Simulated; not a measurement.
Checking a run of the unnamed code on Li₃P (P6_3/mmc, 8 atoms in the cell). The aim is a self-consistent single point with DFT, r2SCAN, plane waves, default PAW files made with PBE.

Input as run:

Unnamed-code input:
```yaml
crystal:
  lattice:
    - [4.287026, 0.000000, 0.000000]
    - [-2.143513, 3.712673, 0.000000]
    - [0.000000, 0.000000, 7.619927]
  atoms:
    - { symbol: P, position_ang: [-0.000002, 2.475117, 1.904982] }
    - { symbol: P, position_ang: [2.143515, 1.237556, 5.714945] }
    - { symbol: Li, position_ang: [0.000000, 0.000000, 1.904982] }
    - { symbol: Li, position_ang: [0.000000, 0.000000, 5.714945] }
    - { symbol: Li, position_ang: [-0.000002, 2.475117, 4.442417] }
    - { symbol: Li, position_ang: [2.143515, 1.237556, 0.632454] }
    - { symbol: Li, position_ang: [-0.000002, 2.475117, 6.987473] }
    - { symbol: Li, position_ang: [2.143515, 1.237556, 3.177510] }
basis:
  ecutwfc: 125.0
kpoints:
  mp_grid: { grid: [6, 6, 3] }
hamiltonian:
  xc: r2scan
  pseudopotentials: { kind: paw }
scf:
  occupations: { method: methfessel_paxton, width: 0.1 }
output:
  forces: true
  eigenvalues: true
  stress: true
```

The program printed (abridged):

```
   [... lines left out ...]
WARN dft: RAYON_NUM_THREADS=1 ignored (pool sized by the plan → 1); use --threads N
Pseudopotentials: kind: paw
Pseudopotential: P, paw, valence charge 5
Pseudopotential: Li, paw, valence charge 3
Crystal: 8 atoms, lattice volume = 121.281 Å³
Basis set: ecut = 125 eV, 373 PW (Γ), exchange–correlation on 64×64×120 points (64 copies of the dense FFT grid, shifted against one another)
Bands: 22, of which v1, the nominal top of the filled ones, is band 14 counted from 1 (13 counted from 0)
Symmetry: 24 space group operations
Space group: P63/mmc (ITA 194), of the structure as read, at distance tolerance 4.9e-5 Å
k-points: 14 of 108
PAW frozen core: P, regenerated for the run's functional
Initial density: superposition of atomic densities (neutral atoms: chi_scale 0, normalization atom), corrected by the library's trained network
Initial wavefunctions: pseudopotential atomic-orbital guess
Eigensolver: davidson
Functional: x = r2scan, c = r2scan; τ floored in thin density (d = 2e-4 eV/Å³)
SCF iter   1: F=—  HF=-2732.749166 eV  |F-HF|=—  |Δ(HF+E_count)|=         —  Δρ=2.91e-2  dr2=3.18e-1  dr2_τ=7.46e-2  ethr=1.77e-3  ⟨swp⟩=5.7  Hψ=1434  notcnv=0  defer=2
all-band conjugate gradients solve this SCF's bands
preconditioner: auto → Resta (q_TF=auto, 2.137 Å⁻¹)
   [... lines left out ...]
SCF iter   5: F=—  HF=-2731.768995 eV  |F-HF|=—  |Δ(HF+E_count)|=   2.40e-5  S|Δr|=    0.00e0  Δρ=9.28e-5  dr2=2.34e-5  dr2_τ=3.11e-7  ethr=8.85e-7  ⟨swp⟩=2.1  Hψ=385  notcnv=0  defer=36
SCF iter   6: F=—  HF=-2731.768991 eV  |F-HF|=—  |Δ(HF+E_count)|=   3.30e-6  S|Δr|=    0.00e0  Δρ=1.79e-5  dr2=1.01e-6  dr2_τ=5.80e-9  ethr=8.37e-8  ⟨swp⟩=2.2  Hψ=354  notcnv=0  defer=36
SCF iter   7: F=-2731.768991 eV  HF=-2731.768991 eV  |F-HF|=2.84e-10  |Δ(HF+E_count)|=   1.43e-7  S|Δr|=    0.00e0  Δρ=1.93e-6  dr2=5.44e-9  dr2_τ=2.45e-10  ethr=3.57e-10  ⟨swp⟩=8.4  Hψ=1230  notcnv=0
SCF 1 converged in 7 iterations: F = -2731.768991 eV  dr2 = 5.44e-9
Stability not checked (fill_not_monotonic)
Free energy (F): -2731.768991 eV
Internal energy: -2731.768991 eV  (E = F + TS)
E sigma→0 (E₀):  -2731.768991 eV
Fermi energy:    3.553147 eV
--- Forces (eV/Å), atoms counted from 1 ---
  atom   1  P     -0.00000000     0.00000000     0.00000000
  atom   2  P      0.00000000    -0.00000000     0.00000000
  atom   3  Li     0.00000000     0.00000000     0.00000000
  atom   4  Li     0.00000000     0.00000000     0.00000000
   [... lines left out ...]
  atom   8  Li    -0.00000000    -0.00000000    -0.10175775
--- Stress (GPa, compression-positive) ---
       -1.391979       0.000000      -0.000000
       -0.000000      -1.391979       0.000000
       -0.000000       0.000000      -0.647361
  P = ⅓ Tr σ = -1.1438 GPa (-11.438 kbar)
  The stress holds the Pulay correction. Without it, at fixed plane waves, as pw.x and ABINIT print it: P = -70.5830 GPa
```

Q: Is anything amiss in this input, and did it matter?

A: The run is not sound. The fault is a basis or grid far too coarse for these potentials. The error of an incomplete plane-wave basis or grid does not cancel at such settings. To fix it, restore the cutoff that the potentials need and check convergence. The run converged in 7 iterations without an error; against the sound input the free energy rises by 2.97 eV/atom, the pressure goes from -1.38 to -1.14 GPa, the largest force goes from 0.028 to 0.102 eV/Å and the gap on the mesh goes from 1.151 to 1.273 eV. At a fixed set of plane waves, without the program's Pulay estimate, the pressure is -70.58 GPa against -1.38 GPa.

The sound input it was made from differs as follows (the smearing width is 0.1 eV in both, so only the cutoff matters; other fixes are possible):
```diff
-basis:
-  ecutwfc: 125.0
-  occupations: { method: methfessel_paxton, width: 0.1 }
+  occupations: { method: methfessel_paxton, width: 0.1 eV }
```

With that input, the run converged in 7 iterations: free energy E − TS (on the zero of these files) -2755.4988 eV; top of the valence band (on the code's own zero) 2.98 eV; gap on the k-point mesh 1.15 eV; pressure -1.38 GPa; largest force (vector length) 0.028 eV/Å (DFT, r2SCAN, plane waves, default PAW files made with PBE).

On the sound input: the starting cell comes from a database of published, mostly measured structures (it also holds non-ambient and calculated ones), without a prior relaxation at this level. Its lattice was rescaled by a random factor within 2.5 % of one. The unnamed code's pressure includes its estimate of the finite-basis (Pulay) stress.
